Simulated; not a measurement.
Carrier properties of AlN under load (space group R3m)

Data:

```
AlN
1.0
    0.05046     2.18430     2.18430
    2.18430     0.05046     2.18430
    2.18430     2.18430     0.05046
Al N
1 1
Cartesian
  0.00773   0.00773   0.00773
  1.09704   1.09704   1.09704
```

All values below come from PBE with spin-orbit coupling, rigid bands (plane waves, PAW). Condition of this run: biaxial stress in (111) of 13.5 GPa (compression positive) (the target of the relaxation). How the cell was made: cell and atoms relaxed with PBEsol, then loaded as said.

The band gap is 3.20 eV and the electron conductivity mass (300 K, dilute) is 0.38 mₑ. The hole conductivity mass (300 K, dilute) is 1.30 mₑ and the effective density of states N_c (300 K) is 1.8e19 cm⁻³. The effective density of states N_v (300 K) comes out as 2.5e20 cm⁻³ and the density-of-states mass, electrons comes out as 0.80 mₑ. The density-of-states mass, holes comes out as 4.7 mₑ. The Seebeck coefficient, n-type 1e19 cm⁻³, 300 K is -269 μV/K and the best n-type power factor at 300 K for τ = 10 fs (along the Cartesian axes x, y and z, which are equivalent here; densities from 1e16 to 1e21 cm⁻³ tried, whether or not they can be reached) comes out as 7.7 μW/(cm·K²) at 1e20 cm⁻³. The Seebeck coefficient, p-type 1e19 cm⁻³, 300 K is 494 μV/K.

Rigid bands; masses and Seebeck coefficients take one relaxation time τ for all states and one kind of carrier; polarons and phonon drag are left out. Geometry: cell and atoms relaxed with PBEsol.

AlN under load (space group R3m) is not the form stable at room temperature and pressure; it is a metastable, high-pressure, high- or low-temperature or hypothetical form.
